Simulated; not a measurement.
Reference: C (Fd-3m), PBE, rigid bands (plane waves, PAW, scalar-relativistic); axes and stresses refer to this cell.

```
CELL_PARAMETERS angstrom
      0.00000     1.77690     1.77690
      1.77690     0.00000     1.77690
      1.77690     1.77690     0.00000
ATOMIC_POSITIONS crystal
  C  0.00000 0.00000 0.00000
  C  0.25000 0.25000 0.25000
```

- band gap: 4.16 eV
- hole conductivity mass: 0.49 mₑ
- Seebeck coefficient, p-type 1e19 cm⁻³: 335 μV/K

| Change | band gap | hole conductivity mass | Seebeck coefficient, p-type 1e19 cm⁻³ |
|---|---|---|---|
| biaxial stress in (110) of -22 GPa (compression positive) | 3.91 eV | 0.43 mₑ | ___ |
| uniaxial stress along [110] of -77 GPa (compression positive) | 2.11 eV | ___ | 182 μV/K |
| uniaxial stress along [110] of 11 GPa (compression positive) | 4.08 eV | ___ | 291 μV/K |
| uniaxial stress along [110] of 33 GPa (compression positive) | 3.92 eV | 0.39 mₑ | 228 μV/K |
| uniaxial stress along [111] of -11 GPa (compression positive) | 4.13 eV | 0.49 mₑ | 330 μV/K |
| uniaxial stress along [111] of 11 GPa (compression positive) | ___ | 0.48 mₑ | 328 μV/K |

### Question
Complete the blanks.

### Answer

- biaxial stress in (110) of -22 GPa (compression positive), Seebeck coefficient, p-type 1e19 cm⁻³: 273 μV/K
- uniaxial stress along [110] of -77 GPa (compression positive), hole conductivity mass: 0.36 mₑ
- uniaxial stress along [110] of 11 GPa (compression positive), hole conductivity mass: 0.47 mₑ
- uniaxial stress along [111] of 11 GPa (compression positive), band gap: 4.15 eV

Masses are for dilute carriers at 300 K, harmonic means over directions unless an axis is named. Seebeck coefficients are for the stated density at 300 K, with one relaxation time for all states and whether or not that doping can be reached. Spin-orbit coupling is left out unless a row names it. Stresses and pressures are the targets of the relaxation.  The structure type is held under load, also where the real crystal would transform.
